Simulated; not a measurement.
## Response to strain in MgS

Start from MgS in the rock salt structure (space group Fm-3m, No. 225; a = 5.2051 Å). Axes: x, y, z lie along the cube axes.

Strains are applied to the cell and any free atomic positions relax; under biaxial strain the out-of-plane vector relaxes too; under stress the whole cell relaxes.

All numbers come from r2SCAN (plane waves to 500 eV, PAW, no SOC), earlier PAW set.

```json
[
 {"change": "base", "gap character": "indirect, Γ → X", "electron mass": "0.51 mₑ along k, 0.30 mₑ across (at X)", "band gap": "3.47 eV"},
 {"change": "biaxial strain −4.53 %, plane normal [001], relaxed out of plane", "gap character": "indirect, Γ → X", "electron mass": "0.50 mₑ along k, 0.32 mₑ across (at X)", "band gap": "3.33 eV"},
 {"change": "biaxial strain −2.20 %, plane normal [001], relaxed out of plane", "gap character": "indirect, Γ → X", "electron mass": "0.51 mₑ along k, 0.31 mₑ across (at X)", "band gap": "3.38 eV"},
 {"change": "biaxial strain +3.66 %, plane normal [001], relaxed out of plane", "gap character": "indirect, Γ → M", "electron mass": "–", "band gap": "3.13 eV"},
 {"change": "isotropic strain −4.33 %", "gap character": "indirect, Γ → X", "electron mass": "0.55 mₑ along k, 0.30 mₑ across (at X)", "band gap": "3.74 eV"},
 {"change": "uniaxial strain ε_yy = −1.25 %", "gap character": "indirect, Γ → M", "electron mass": "–", "band gap": "3.43 eV"},
 {"change": "uniaxial strain ε_zz = +1.04 %", "gap character": "indirect, Γ → X", "electron mass": "0.51 mₑ along k, 0.31 mₑ across (at X)", "band gap": "3.40 eV"},
 {"change": "uniaxial stress, 8 GPa tension along z", "gap character": "indirect, Γ → X", "electron mass": "[?]", "band gap": "[?]"},
 {"change": "tensor shear ε_xy = +2.92 %", "gap character": "indirect, Γ → X", "electron mass": "–", "band gap": "3.03 eV"},
 {"change": "tensor shear ε_xz = +0.49 %", "gap character": "indirect, Γ → X", "electron mass": "–", "band gap": "3.42 eV"}
]
```

Q: Complete the table.

A: 
- uniaxial stress, 8 GPa tension along z, electron mass: 0.46 mₑ along k, 0.34 mₑ across (at X)
- uniaxial stress, 8 GPa tension along z, band gap: 3.01 eV

Effective masses come from finite differences of ±0.01 Å⁻¹. Along k means along the line from Γ to the band edge. Stability under load was not tested beyond the relaxation. Labels are those of the standard path for the cell's own space group.

The program is an electronic-structure code.
